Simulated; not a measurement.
We look at the formation energy of ZnS (zinc blende, F-43m) from the elements. Reaction: S (Fddd) + Zn (hcp) → ZnS (zinc blende). The sign is products less reactants. The value is per atom of the solid.

ZnS (zinc blende, F-43m), 2 atoms in the cell. Conventional cell: a = 5.376 Å, b = 5.376 Å, c = 5.376 Å, α = 90.00°, β = 90.00°, γ = 90.00°.

Method: PAW, neutral cells at 0 K with nuclei at rest, on structures from PBE+D3(BJ). The program runs with its default PAW set. Other levels take these structures. The lattices are those relaxed with PBE+D3(BJ), so at other levels the solids can be strained, which adds to the spread. Larger cells are relaxed from a start prepared with the learned potential CHGNet, on a coarser mesh till forces fall under 0.03 eV/Å, which some starts already meet. A dispersion term (D3(BJ), or D4 for r2SCAN) was computed beside these levels and is taken off wherever the name lacks it.

Measured enthalpy at 298 K, from tabulated formation enthalpies: -1.07 eV/atom (as tabulated in Zhang and co-workers, 2018, doi:10.1038/s41524-018-0065-z). It holds thermal and zero-point parts that the computed values lack, which would shift all levels alike, taken here as about 0.04 eV/atom at most.

Which of the levels (LDA, PBEsol, r2SCAN) reproduces the measured value best, and by how much do the others miss?


| Method | computed (eV/atom) | computed less measured |
|---|---|---|
| r2SCAN | -0.99 | 0.08 |
| LDA | -0.85 | 0.22 |
| PBEsol | -0.82 | 0.25 |

r2SCAN comes closest here; PBEsol misses by 0.25 eV/atom.
